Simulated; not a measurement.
## A computed series for PbTiO3: response to strain

Consider PbTiO₃ (space group P4mm, No. 99; a = 3.842 Å, c = 4.487 Å). Axes: x, y, z lie along a, b, c of the conventional cell.

Strains are applied to the cell and any free atomic positions relax; under biaxial strain the out-of-plane vector relaxes too; under stress the whole cell relaxes.

All numbers come from r2SCAN (plane waves to 500 eV, PAW, no spin-orbit coupling).

```json
[
 {"change": "base", "band gap": "2.15 eV", "gap character": "indirect, X → Z", "smallest direct gap": "3.16 eV"},
 {"change": "biaxial strain −0.61 %, plane normal [001], relaxed out of plane", "band gap": "2.16 eV", "gap character": "indirect, X → Z", "smallest direct gap": "3.29 eV"},
 {"change": "biaxial strain +0.36 %, plane normal [001], relaxed out of plane", "band gap": "2.14 eV", "gap character": "indirect, X → Z", "smallest direct gap": "3.06 eV"},
 {"change": "isotropic strain −4.18 %", "band gap": "1.82 eV", "gap character": "indirect, X → Z", "smallest direct gap": "[?]"},
 {"change": "isotropic strain −0.83 %", "band gap": "2.10 eV", "gap character": "indirect, X → Z", "smallest direct gap": "3.14 eV"},
 {"change": "uniaxial stress, 8 GPa compression along z", "band gap": "[?]", "gap character": "indirect, Z → Γ", "smallest direct gap": "[?]"},
 {"change": "uniaxial stress, 8 GPa tension along x", "band gap": "[?]", "gap character": "indirect, X → Γ", "smallest direct gap": "2.41 eV"}
]
```

Task: Complete the table.

Result: 
- isotropic strain −4.18 %, smallest direct gap: 3.00 eV
- uniaxial stress, 8 GPa compression along z, band gap: 1.87 eV
- uniaxial stress, 8 GPa compression along z, smallest direct gap: 1.88 eV
- uniaxial stress, 8 GPa tension along x, band gap: 2.01 eV

With Pb present, leaving out spin-orbit coupling can change the band edges. Beyond what the load breaks, stability against distortions was not tested. All final runs are without spin polarisation. k-point labels follow each cell's own Brillouin zone.

The program is an electronic-structure code.
